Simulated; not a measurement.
A 65-atom cell of Be interstitial in zinc-blende BP, charge +2, off equilibrium (a step of a relaxation). These are PBE, PAW (plane waves to 420 eV) values and carry that method's errors. 2×2×2 shifted k-points, no spin polarisation. The relaxation began from host sites, with small random moves. Other starts of this defect can end lower.

```
65
Lattice="9.097 0.000 0.000 0.000 0.000 -9.097 0.000 9.097 0.000" Properties=species:S:1:pos:R:3 pbc="T T T"
B      0.003    -0.008     0.002
B     -0.008     2.277    -2.273
B      2.277     2.261    -0.059
B      2.301    -0.044    -2.244
P      1.177     3.447    -1.110
P      1.130     1.135    -3.416
P      3.423     1.111    -1.085
P      3.389     3.356    -3.407
B     -0.004     4.541     0.003
B     -0.001     6.830    -2.269
B      2.268     6.817    -0.002
B      2.280     4.512    -2.227
P      1.134     7.968    -1.138
P      1.140     5.685    -3.420
P      3.446     5.637    -1.132
P      3.414     7.965    -3.405
B     -0.001    -0.009    -4.548
B     -0.007     2.270    -6.827
B      2.277     2.274    -4.557
B      2.254    -0.049    -6.793
P      1.141     3.403    -5.686
P      1.117     1.167    -7.911
P      3.372     1.139    -5.640
P      3.384     3.369    -7.928
B     -0.002     4.557    -4.551
B     -0.007     6.823    -6.829
B      2.276     6.830    -4.552
B      2.309     4.590    -6.796
P      1.143     7.967    -5.685
P      1.146     5.684    -7.958
P      3.408     5.679    -5.691
P      3.368     8.001    -7.964
B      4.592    -0.025    -0.033
B      4.519     2.325    -2.261
B      6.849     2.321     0.027
B      6.854     0.034    -2.312
P      5.657     3.358    -1.134
P      5.693     1.093    -3.371
P      7.920     1.113    -1.099
P      7.955     3.417    -3.406
B      4.489     4.548    -0.004
B      4.544     6.816    -2.269
B      6.819     6.815     0.004
B      6.765     4.554    -2.259
P      5.673     7.941    -1.193
P      5.678     5.680    -3.411
P      7.968     5.682    -1.140
P      7.960     7.969    -3.410
B      4.555    -0.005    -4.546
B      4.534     2.237    -6.777
B      6.819     2.267    -4.552
B      6.798    -0.053    -6.838
P      5.703     3.414    -5.628
P      5.667     1.194    -7.954
P      7.955     1.145    -5.685
P      7.961     3.471    -7.957
B      4.548     4.544    -4.556
B      4.541     6.825    -6.828
B      6.829     6.827    -4.553
B      6.819     4.600    -6.853
P      5.684     7.968    -5.686
P      5.685     5.733    -7.923
P      7.963     5.679    -5.681
P      7.967     7.960    -7.964
Be     4.517     2.225     0.015
```

Which atoms (counted from 1) feel the largest forces, and how much energy is released by the end of this relaxation?


| atom | Fx | Fy | Fz | size (eV/Å) |
|---|---|---|---|---|
| P54 | 2.79 | -3.08 | 2.30 | 4.75 |
| P7 | -2.21 | -2.05 | -3.38 | 4.53 |
| P37 | 1.99 | 3.11 | -1.37 | 3.93 |
| P24 | -1.28 | 2.19 | 1.34 | 2.87 |
| B34 | 0.39 | -1.87 | -0.16 | 1.92 |
| B41 | 1.40 | -0.54 | 1.07 | 1.84 |
Relaxation lowers the energy by 2.13 eV.
